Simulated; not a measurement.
A structure of (Ga,In)2O3 alloy cell Ga5In3O12 (beta-gallia start) off equilibrium:

```xyz
40
Lattice="0.0021 -6.4633 0.0004 12.5544 -0.0040 -2.9497 0.0023 -0.0004 6.0934" Properties=species:S:1:pos:R:3 pbc="T T T"
Ga     1.0832    -0.0287     4.5579
Ga     1.1309    -3.2155     4.5365
In     7.4731    -1.6832     3.1065
Ga     7.4351    -4.7857     3.1394
Ga    11.3544    -0.0508    -1.4794
Ga    11.3230    -3.2096    -1.4651
Ga     5.1669    -1.6652     0.0820
Ga     5.1493    -4.7809     0.0901
In     8.2134     0.0328     0.0089
Ga     8.2659    -3.2223     0.0115
In     1.9588    -1.6281     1.4525
In     1.8980    -4.8472     1.4522
In     4.3488     0.0187     3.2107
Ga     4.3209    -3.2547     3.2533
Ga    10.6363    -1.6392     1.6432
In    10.6303    -4.8483     1.6641
O      1.9932    -0.0098     0.0639
O      1.9565    -3.2328     0.0780
O      8.3703    -1.7156    -1.1865
O      8.3211    -4.7112    -1.3090
O     10.5146    -0.1302     2.9435
O     10.5545    -3.1245     2.9386
O      4.3562    -1.7235     4.4956
O      4.2646    -4.7424     4.5395
O      2.1250    -0.0163     2.9706
O      2.2381    -3.2267     3.0069
O      8.5907    -1.7101     1.3856
O      8.3915    -4.7294     1.4745
O     10.4515    -0.0728     0.1975
O     10.3903    -3.2011     0.1732
O      4.1959    -1.6989     1.7171
O      4.1388    -4.7575     1.7036
O      6.0494     0.0118     0.1105
O      6.2409    -3.2247     0.1245
O     12.3465    -1.6355    -1.4072
O     12.2625    -4.8572    -1.4571
O      6.4698     0.1107     3.0702
O      6.2607    -3.3532     3.0604
O      0.0880    -1.6316     4.4797
O      0.2071    -4.8457     4.4423
```

Method: PBE (plane waves to 420 eV, PAW). Scalar-relativistic, without spin–orbit coupling. Its k-point mesh 4×2×4, Fermi–Dirac width 0.01 eV.

### Question
What forces act on the atoms (eV/Å, in the order given), and what is the pressure?

### Answer
```json
[
 {"atom": "Ga1", "Fx": "0.021", "Fy": "0.044", "Fz": "-0.062"},
 {"atom": "Ga2", "Fx": "-0.051", "Fy": "-0.050", "Fz": "0.087"},
 {"atom": "In3", "Fx": "-0.191", "Fy": "-0.027", "Fz": "-0.045"},
 {"atom": "Ga4", "Fx": "-0.237", "Fy": "0.002", "Fz": "-0.062"},
 {"atom": "Ga5", "Fx": "0.018", "Fy": "-0.047", "Fz": "0.070"},
 {"atom": "Ga6", "Fx": "0.057", "Fy": "0.030", "Fz": "-0.051"},
 {"atom": "Ga7", "Fx": "0.074", "Fy": "0.011", "Fz": "-0.010"},
 {"atom": "Ga8", "Fx": "0.082", "Fy": "-0.006", "Fz": "0.043"},
 {"atom": "In9", "Fx": "0.034", "Fy": "-0.100", "Fz": "-0.008"},
 {"atom": "Ga10", "Fx": "0.047", "Fy": "0.077", "Fz": "0.007"},
 {"atom": "In11", "Fx": "-0.025", "Fy": "-0.056", "Fz": "-0.053"},
 {"atom": "In12", "Fx": "0.064", "Fy": "0.050", "Fz": "-0.057"},
 {"atom": "In13", "Fx": "-0.027", "Fy": "0.026", "Fz": "0.094"},
 {"atom": "Ga14", "Fx": "-0.014", "Fy": "-0.033", "Fz": "-0.059"},
 {"atom": "Ga15", "Fx": "-0.067", "Fy": "-0.018", "Fz": "-0.042"},
 {"atom": "In16", "Fx": "-0.030", "Fy": "0.025", "Fz": "0.041"},
 {"atom": "O17", "Fx": "0.145", "Fy": "-0.033", "Fz": "0.112"},
 {"atom": "O18", "Fx": "0.167", "Fy": "0.025", "Fz": "0.163"},
 {"atom": "O19", "Fx": "0.039", "Fy": "-0.014", "Fz": "-0.016"},
 {"atom": "O20", "Fx": "0.130", "Fy": "-0.031", "Fz": "0.022"},
 {"atom": "O21", "Fx": "-0.077", "Fy": "0.038", "Fz": "-0.043"},
 {"atom": "O22", "Fx": "-0.082", "Fy": "-0.009", "Fz": "-0.069"},
 {"atom": "O23", "Fx": "-0.116", "Fy": "0.012", "Fz": "-0.137"},
 {"atom": "O24", "Fx": "-0.109", "Fy": "0.012", "Fz": "-0.092"},
 {"atom": "O25", "Fx": "0.081", "Fy": "0.006", "Fz": "-0.011"},
 {"atom": "O26", "Fx": "0.055", "Fy": "0.031", "Fz": "-0.036"},
 {"atom": "O27", "Fx": "-0.048", "Fy": "0.057", "Fz": "0.068"},
 {"atom": "O28", "Fx": "0.113", "Fy": "-0.078", "Fz": "0.019"},
 {"atom": "O29", "Fx": "-0.064", "Fy": "0.032", "Fz": "0.033"},
 {"atom": "O30", "Fx": "-0.124", "Fy": "0.029", "Fz": "0.081"},
 {"atom": "O31", "Fx": "-0.088", "Fy": "0.041", "Fz": "0.012"},
 {"atom": "O32", "Fx": "-0.138", "Fy": "-0.061", "Fz": "0.041"},
 {"atom": "O33", "Fx": "0.002", "Fy": "-0.037", "Fz": "0.007"},
 {"atom": "O34", "Fx": "0.077", "Fy": "0.026", "Fz": "0.074"},
 {"atom": "O35", "Fx": "0.117", "Fy": "0.006", "Fz": "0.104"},
 {"atom": "O36", "Fx": "0.026", "Fy": "-0.009", "Fz": "-0.003"},
 {"atom": "O37", "Fx": "0.153", "Fy": "-0.120", "Fz": "-0.016"},
 {"atom": "O38", "Fx": "0.152", "Fy": "0.140", "Fz": "-0.076"},
 {"atom": "O39", "Fx": "-0.107", "Fy": "0.002", "Fz": "-0.099"},
 {"atom": "O40", "Fx": "-0.059", "Fy": "0.006", "Fz": "-0.027"}
]
```

Pressure: -0.45 GPa.
